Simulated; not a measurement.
**A computed series for AlAs: response to strain**

Take AlAs in the zinc blende structure (space group F-43m, No. 216; a = 5.7281 Å) as the base. Axes: x, y, z lie along the cube axes.

Strains are applied to the cell and any free atomic positions relax; under biaxial strain the out-of-plane vector relaxes too.

All numbers come from PBE/PAW, scalar-relativistic without spin-orbit coupling, earlier PAW set.

Notes on the quantities. energy relative to the base: free energy F.

```tsv
case	gap character	volume per atom	energy relative to the base
base	indirect, Γ → X	23.49 Å³	0 meV/atom
biaxial strain +3.74 %, plane normal [001], relaxed out of plane	indirect, Γ → M	24.36 Å³	+20 meV/atom
biaxial strain +3.56 %, plane normal [111], relaxed out of plane	direct at Γ	24.79 Å³	+26 meV/atom
isotropic strain −1.79 %	indirect, Γ → X	22.25 Å³	+15 meV/atom
tensor shear ε_yz = −0.72 %	indirect, Γ → X	23.49 Å³	+0.8 meV/atom
tensor shear ε_xy = −1.81 %	indirect, Γ → X	23.49 Å³	?
```

Task: What belongs in the blanks?

Result: 
- tensor shear ε_xy = −1.81 %, energy relative to the base: +4.9 meV/atom

Whether these cells are dynamically stable was not tested. k-point labels follow each cell's own Brillouin zone.
